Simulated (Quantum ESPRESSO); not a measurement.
# Quantum ESPRESSO run on SrCo₂Si₂ (I4/mmm, 5 atoms in the cell): self-consistent single point

Method: PBEsol, PSlibrary PAW (PBE) pseudopotentials (plane waves; Quantum ESPRESSO).

This input was run:

```fortran
&control
    calculation = 'scf'
    outdir = './tmp'
    pseudo_dir = './'
    tprnfor = .true.
    tstress = .true.
/
&system
    ibrav = 0
    nat = 5
    ntyp = 3
    ecutwfc = 50
    ecutrho = 350
    occupations = 'smearing'
    smearing = 'fd'
    degauss = 0.0073499
    input_dft = 'pbesol'
/
&electrons
    conv_thr = 1.0d-10
    mixing_beta = 0.4
/
ATOMIC_SPECIES
Sr    87.6200  Sr.pbe-spn-kjpaw_psl.1.0.0.UPF
Co    58.9332  Co.pbe-n-kjpaw_psl.1.0.0.UPF
Si    28.0850  Si.pbe-n-kjpaw_psl.1.0.0.UPF
ATOMIC_POSITIONS crystal
Sr    0.000000000    0.000000000    0.000000000
Co    0.750000000    0.250000000    0.500000000
Co    0.250000000    0.750000000    0.500000000
Si    0.648920000    0.648920000    0.000000000
Si    0.351080000    0.351080000    0.000000000
K_POINTS automatic
9 9 9  0 0 0
CELL_PARAMETERS bohr
  -3.690370560     3.690370560    10.269555998
   3.690370560    -3.690370560    10.269555998
   3.690370560     3.690370560   -10.269555998
```

Output (repeated stretches shortened):

```
     file Sr.pbe-spn-kjpaw_psl.1.0.0.UPF: wavefunction(s)  4P renormalized
     file Co.pbe-n-kjpaw_psl.1.0.0.UPF: wavefunction(s)  4S 3D renormalized
     file Si.pbe-n-kjpaw_psl.1.0.0.UPF: wavefunction(s)  3S 3P renormalized

     Message from routine setup:
     using ibrav=0 with symmetry is DISCOURAGED, use correct ibrav instead
     G-vector sticks info
     --------------------
     sticks:   dense  smooth     PW     G-vecs:    dense   smooth      PW
     Sum        2991    1705    533                61793    26691    4649

     bravais-lattice index     =            0
     lattice parameter (alat)  =      11.5196  a.u.
     unit-cell volume          =     559.4375 (a.u.)^3
     number of atoms/cell      =            5
     number of atomic types    =            3
     number of electrons       =        36.00
     number of Kohn-Sham states=           22
     kinetic-energy cutoff     =      50.0000  Ry
     charge density cutoff     =     350.0000  Ry
     scf convergence threshold =      1.0E-10
     mixing beta               =       0.4000
     number of iterations used =            8  plain     mixing
     Exchange-correlation= PBESOL
                           (   1   4  10   8   0   0   0)

     crystal axes: (cart. coord. in units of alat)
               a(1) = (  -0.320355   0.320355   0.891485 )
               a(2) = (   0.320355  -0.320355   0.891485 )
               a(3) = (   0.320355   0.320355  -0.891485 )

     reciprocal axes: (cart. coord. in units 2 pi/alat)
               b(1) = (  0.000000  1.560766  0.560862 )
               b(2) = (  1.560766  0.000000  0.560862 )
               b(3) = (  1.560766  1.560766  0.000000 )

     ./Sr.pbe-spn-kjpaw_psl.1.0.0.UPF
     Pseudo is Projector augmented-wave + core cor, Zval = 10.0
     Shape of augmentation charge: PSQ
     Using radial grid of 1221 points,  6 beta functions with:
     Q(r) pseudized with 0 coefficients

     ./Co.pbe-n-kjpaw_psl.1.0.0.UPF
     Pseudo is Projector augmented-wave + core cor, Zval =  9.0
     Shape of augmentation charge: PSQ
     Using radial grid of 1193 points,  6 beta functions with:
     Q(r) pseudized with 0 coefficients

     ./Si.pbe-n-kjpaw_psl.1.0.0.UPF
     Pseudo is Projector augmented-wave + core cor, Zval =  4.0
     Shape of augmentation charge: PSQ
     Using radial grid of 1141 points,  6 beta functions with:
     Q(r) pseudized with 0 coefficients

     atomic species   valence    mass     pseudopotential
     Sr               10.00    87.62000     Sr( 1.00)
     Co                9.00    58.93320     Co( 1.00)
     Si                4.00    28.08500     Si( 1.00)

     16 Sym. Ops., with inversion, found

   Cartesian axes

     site n.     atom                  positions (alat units)
         1        Sr     tau(   1) = (   0.0000000   0.0000000   0.0000000  )
         2        Co     tau(   2) = (   0.0000000   0.3203555   0.4457423  )
         3        Co     tau(   3) = (   0.3203555   0.0000000   0.4457423  )
         4        Si     tau(   4) = (   0.0000000   0.0000000   1.1570043  )
         5        Si     tau(   5) = (   0.0000000   0.0000000   0.6259648  )

     number of k points=    75  Fermi-Dirac smearing, width (Ry)=  0.0073
                       cart. coord. in units 2pi/alat
        k(    1) = (   0.0000000   0.0000000   0.0000000), wk =   0.0027435
        k(    2) = (   0.1734185   0.1734185   0.0000000), wk =   0.0109739
        k(    3) = (   0.3468369   0.3468369   0.0000000), wk =   0.0109739
   [... 72 lines left out ...]

     Dense  grid:    61793 G-vectors     FFT dimensions: (  72,  72,  72)

     Smooth grid:    26691 G-vectors     FFT dimensions: (  54,  54,  54)

     Initial potential from superposition of free atoms

     starting charge      35.9909, renormalised to      36.0000

     Self-consistent Calculation

     iteration #  1     ecut=    50.00 Ry     beta= 0.40
     Davidson diagonalization with overlap
     ethr =  1.00E-02,  avg # of iterations =  2.8

     total energy              =    -666.48422540 Ry
     estimated scf accuracy    <       1.41310928 Ry

     iteration #  2     ecut=    50.00 Ry     beta= 0.40
     Davidson diagonalization with overlap
     ethr =  3.93E-03,  avg # of iterations =  6.3

     total energy              =    -665.99311214 Ry
     estimated scf accuracy    <      16.48040253 Ry

     iteration #  3     ecut=    50.00 Ry     beta= 0.40
     Davidson diagonalization with overlap
     ethr =  3.93E-03,  avg # of iterations =  4.1

     total energy              =    -667.18277343 Ry
     estimated scf accuracy    <       0.08555430 Ry

   [... 17 blocks of this kind left out ...]

     iteration # 21     ecut=    50.00 Ry     beta= 0.40
     Davidson diagonalization with overlap
     ethr =  4.82E-13,  avg # of iterations =  1.0

     total energy              =    -667.23547571 Ry
     estimated scf accuracy    <          1.1E-10 Ry

     iteration # 22     ecut=    50.00 Ry     beta= 0.40
     Davidson diagonalization with overlap
     ethr =  3.06E-13,  avg # of iterations =  2.0

     End of self-consistent calculation

          k = 0.0000 0.0000 0.0000 (  3363 PWs)   bands (ev):

   -24.1902  -6.3236  -6.2502  -6.2502  -0.0633   3.3188   5.5726   7.2775
     7.3541   7.3541   7.3747   8.2730   8.2730   9.1178   9.4160   9.5009
     9.9177   9.9177  10.0976  11.2916  13.7822  13.7822

          k = 0.1734 0.1734 0.0000 (  3343 PWs)   bands (ev):

   -24.1857  -6.3102  -6.2984  -6.2834   0.1879   3.2782   5.8017   7.0569
     7.3367   7.4265   7.5470   7.7350   8.3597   9.0648   9.3029   9.4845
     9.5271   9.7588  10.4474  11.1288  12.6639  14.2849

   [... 73 blocks of this kind left out ...]

     the Fermi energy is    10.3301 ev

!    total energy              =    -667.23547571 Ry
     estimated scf accuracy    <          3.0E-12 Ry
     smearing contrib. (-TS)   =      -0.00571167 Ry
     internal energy E=F+TS    =    -667.22976404 Ry

     The total energy is F=E-TS. E is the sum of the following terms:
     one-electron contribution =     -43.70770787 Ry
     hartree contribution      =      55.44646639 Ry
     xc contribution           =     -95.19653275 Ry
     ewald contribution        =    -157.64462339 Ry
     one-center paw contrib.   =    -426.12736642 Ry

     convergence has been achieved in  22 iterations

     Forces acting on atoms (cartesian axes, Ry/au):

     atom    1 type  1   force =     0.00000000    0.00000000    0.00000000
     atom    2 type  2   force =     0.00000000    0.00000000    0.00000000
     atom    3 type  2   force =    -0.00000000    0.00000000    0.00000000
     atom    4 type  3   force =     0.00000000   -0.00000000   -0.00795092
     atom    5 type  3   force =     0.00000000    0.00000000    0.00795092

     Total force =     0.011244     Total SCF correction =     0.000001

          total   stress  (Ry/bohr**3)                   (kbar)     P=      -21.68
  -0.00013214  -0.00000000  -0.00000000          -19.44       -0.00       -0.00
  -0.00000000  -0.00013214  -0.00000000           -0.00      -19.44       -0.00
  -0.00000000  -0.00000000  -0.00017785           -0.00       -0.00      -26.16

   JOB DONE.
```

The run converged in 22 iterations.

The starting cell comes from a database of computed structures (which also holds hypothetical and non-ambient phases and stackings), without a prior relaxation at this level. Spin polarisation is off.

Cost on one core of a shared machine: roughly 8 min.
